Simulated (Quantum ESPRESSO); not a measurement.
# Short convergence ladders for RuO2 (Cmm2, 6 atoms in the cell)

```yaml
crystal:
  lattice:
    - [4.50347, 0.00000, 0.00000]
    - [0.00000, 4.50347, 0.00000]
    - [0.00000, 0.00000, 3.11933]
  atoms:
    - { symbol: Ru, position: [0.00000, 0.00000, 0.01603] }
    - { symbol: Ru, position: [0.50000, 0.50000, 0.50000] }
    - { symbol: O, position: [0.30600, 0.30600, 0.00000] }
    - { symbol: O, position: [0.80600, 0.19400, 0.50000] }
    - { symbol: O, position: [0.19400, 0.80600, 0.50000] }
    - { symbol: O, position: [0.69400, 0.69400, 0.00000] }
```

Base method: PBEsol, GBRV 1.5 ultrasoft (PBESOL) pseudopotentials (plane waves; Quantum ESPRESSO).

Base settings: ecutwfc = 40 Ry; ecutrho = 320 Ry; occupations = smearing; smearing = gaussian; degauss = 0.0073499 Ry; potentials = {Ru: ru_pbesol_v1.2.uspp.F.UPF, O: o_pbesol_v1.2.uspp.F.UPF}; K_POINTS = automatic 4 4 5 0 0 0; conv_thr = 1e-10 Ry; mixing_beta = 0.5.

The count of work is k-points × plane waves × bands × iterations; it is no time. 

**Shifted k-point meshes**

Only quantities that move along the ladder and can be compared are tabulated.

```tsv
K_POINTS	free energy less the last step's (meV/atom)	pressure (GPa)	largest difference of a force vector from the last step's (eV/Å)	count of work / last
automatic 1 1 2 1 1 1	227.01	-0.11	2.536	0.0018
automatic 2 2 3 1 1 1	28.31	-5.76	0.534	0.0064
automatic 3 3 5 1 1 1	4.62	-6.27	0.084	0.019
automatic 4 4 6 1 1 1	3.18	-6.25	0.052	0.029
automatic 6 6 8 1 1 1	-0.02	-6.40	0.014	0.078
automatic 14 14 21 1 1 1	0.00	-6.37	0.000	1.0
```

Coarsest K_POINTS that holds the forces within 0.02 eV/Å: not settled: the last two steps still differ by 0.014 eV/Å, over half the tolerance, so the ladder does not show it.

Coarsest K_POINTS that holds the free energy within 5 meV/atom of the last step, with all finer ones: automatic 3 3 5 1 1 1, at 0.019 of the last step's count of work; the step before is off by 28 meV/atom.

Coarsest K_POINTS that holds the pressure within 0.5 GPa of the last step, with all finer ones: automatic 3 3 5 1 1 1, at 0.019 of the last step's count of work; the step before is off by 0.61 GPa.

**The width of Fermi-Dirac smearing**

In this ladder: smearing = fermi-dirac; K_POINTS = automatic 7 7 8 0 0 0.

Narrow widths need finer meshes than wide ones, so the last steps can hold mesh noise.

Only quantities that move along the ladder and can be compared are tabulated; pressure and forces are left out, as mesh noise rules them at narrow widths.

```csv
degauss,free energy less the last step's (meV/atom),energy extrapolated to zero width less the last step's (meV/atom)
0.073499 Ry,-894.11,-90.74
0.036749 Ry,-247.32,-18.58
0.02205 Ry,-86.21,-0.27
0.0073499 Ry,0.00,0.00
```

Widest degauss that holds the energy extrapolated to zero width within 2 meV/atom of the last step, with all finer ones: 0.02205 Ry; the step before is off by 19 meV/atom.

Widest degauss that holds the free energy within 5 meV/atom: not settled: the last two steps still differ by 86 meV/atom, over half the tolerance, so the ladder does not show it.

The extrapolation to zero width removes most of the smearing's effect on the energy.

**The number of bands**

The mesh stays at the base's, so the ladder's end is converged at best in this setting alone.

Only quantities that move along the ladder and can be compared are tabulated.

```csv
nbnd,free energy less the last step's (meV/atom),pressure (GPa),largest difference of a force vector from the last step's (eV/Å),count of work / last
28,25.39,-5.79,0.214,1.4
30,0.00,-6.45,0.000,0.58
32,0.00,-6.45,0.000,0.58
38,0.00,-6.45,0.000,0.63
60,0.00,-6.45,0.000,1.0
```

Coarsest nbnd that holds the forces within 0.01 eV/Å of the last step, with all finer ones: 30; the step before is off by 0.21 eV/Å.

Coarsest nbnd that holds the pressure within 0.1 GPa of the last step, with all finer ones: 30; the step before is off by 0.66 GPa.

Coarsest nbnd that holds the free energy within 0.5 meV/atom of the last step, with all finer ones: 30; the step before is off by 25 meV/atom.

On the base run: the starting cell has typed, rounded lattice constants, without a prior relaxation at this level. Its lattice was rescaled by up to half a per cent. One atom was moved a little off its site on purpose. Spin polarisation is off. In the base run, with a pressure of about -6 GPa the cell is away from its equilibrium volume at this level. In the base run, forces exceed 1 eV/Å. Without a gap this mesh is coarse (it stands for a supercell whose shortest vector is 16 Å).

Left out of this page: 2 runs of the series outside the window shown, repeating another row's setting, or not comparable.
